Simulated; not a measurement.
# A computed series for CsSnI3: pressure series

Base system: CsSnI3 in the cubic perovskite structure (space group Pm-3m, No. 221; a = 6.271 Å).

Cell and atoms are relaxed at each pressure.

Level of theory: Kohn–Sham DFT with the PBE functional, run with PAW and 420 eV plane waves, no SOC, earlier PAW set.

| change | density | band gap | shortest interatomic distance |
|---|---|---|---|
| base (residual pressure 0.11 GPa, not exactly zero) | 4.26 g/cm³ | 0.45 eV | 3.136 Å |
| pressure −2 GPa | 3.42 g/cm³ | 1.15 eV | 3.372 Å |
| pressure −1 GPa | 3.91 g/cm³ | 0.78 eV | 3.226 Å |
| pressure 0.3 GPa | 4.31 g/cm³ | 0.40 eV | 3.123 Å |
| pressure 0.7 GPa | 4.41 g/cm³ | 0.30 eV | 3.099 Å |
| pressure 1.5 GPa | 4.59 g/cm³ | 0.11 eV | 3.059 Å |
| pressure 3 GPa | 4.87 g/cm³ | zero | 2.998 Å |
| pressure 5 GPa | 5.18 g/cm³ | zero | 2.937 Å |
| pressure 7.5 GPa | 5.51 g/cm³ | zero | 2.877 Å |
| pressure 10 GPa | 5.79 g/cm³ | zero | 2.830 Å |

A case with no gap was solved on a k-mesh chosen for an insulator, which is coarse for it. Spin-orbit coupling, missing from the scalar runs, can matter with I. Load acts through the strain it causes; cell and atoms are relaxed under it. Stability against distortions was not tested. Competing high-pressure phases were not computed. The final runs are not spin-polarised. Many cubic perovskites are stable only at high temperature; tilts and polar distortions were not tested. A zero or small gap of CsSnI3 under pressure 0.7 GPa, CsSnI3 under pressure 1.5 GPa, CsSnI3 under pressure 3 GPa and CsSnI3 under pressure 5 GPa can be the functional's error rather than a property of the material.
